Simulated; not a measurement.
# Response to strain in RuO2

Take RuO$_{2}$ in the rutile structure (space group P4_2/mnm, No. 136) as the base.

```
RuO2
1.0
    4.47993     0.00000     0.00000
    0.00000     4.47993     0.00000
    0.00000     0.00000     3.10691
Ru O
2 4
Direct
  0.50000   0.50000   0.50000
  0.00000   0.00000   0.00000
  0.80532   0.80532   0.50000
  0.30532   0.69468   0.00000
  0.69468   0.30532   0.00000
  0.19468   0.19468   0.50000
```

Cartesian axes are those of the cell as printed.

Strains are applied to the cell and any free atomic positions relax; under biaxial strain the out-of-plane vector relaxes too; under stress the whole cell relaxes.

Calculations: r2SCAN, spin-orbit coupling left out.

Notes on the quantities. pressure: mean of the normal stresses, compression positive.

```csv
change,pressure,shortest interatomic distance
base,0.0 GPa,1.934 Å
"biaxial strain −4.28 %, plane normal [001], relaxed out of plane",[?],[?]
"biaxial strain −0.71 %, plane normal [001], relaxed out of plane",2.2 GPa,1.925 Å
"biaxial strain +0.87 %, plane normal [001], relaxed out of plane",-2.5 GPa,1.946 Å
"biaxial strain +2.37 %, plane normal [001], relaxed out of plane",-6.3 GPa,1.966 Å
isotropic strain −1.91 %,19.2 GPa,1.895 Å
isotropic strain −1.08 %,10.2 GPa,1.912 Å
isotropic strain +1.26 %,-10.0 GPa,1.961 Å
"uniaxial stress, 0.5 GPa compression along z",–,1.935 Å
```

Question: Some entries are withheld; estimate them.

Answer: 
- biaxial strain −4.28 %, plane normal [001], relaxed out of plane, pressure: 15.4 GPa
- biaxial strain −4.28 %, plane normal [001], relaxed out of plane, shortest interatomic distance: 1.879 Å

Without a gap, meshes like the base's 11×11×15 leave anisotropic stresses uncertain by several tenths of a GPa, and small strain energies with them. Beyond what the load breaks, stability against distortions was not tested. Seeded moments were not kept for the base. No Hubbard U is applied, and correlation can decide whether such a compound is a metal. All final runs are without spin polarisation.
